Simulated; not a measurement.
For Zr (P6/mmm, No. 191, 6 atoms in the cell; start mp-1077723; another form than the element's usual one), LDA (plane waves, PAW) gives:

| Item | Result |
|---|---|
| bulk modulus | 108 GPa |
| cohesive energy | 7.42 eV/atom |

What does PBEsol (PAW) give for the same quantities?


- bulk modulus: 102 GPa (decreases by 5.6 %)
- cohesive energy: 6.80 eV/atom (decreases by 0.62 eV/atom)

Changes are worked out from the printed values.

Unless a cell is named, each level is at its own relaxed cell (LDA 21.57, PBEsol 22.21 Å³/atom).

Caveats: the cohesive energies refer to free atoms in different spin states, set with 2 unpaired electrons under LDA (as in the real atom's triplet ground state) and 4 under PBEsol, so their change is not from the crystal alone; the bulk modulus is −V dP/dV from two relaxed cells at ±2 % in volume (LDA, PBEsol); the relaxation could not lower the start's symmetry, so the cell can be a saddle point above a distorted one (LDA, PBEsol). The program's density-functional and Hartree–Fock values are scalar-relativistic unless marked +SOC, with PAW data made under PBE.

A start named mp-… is a Materials Project structure, which need not be a measured phase.
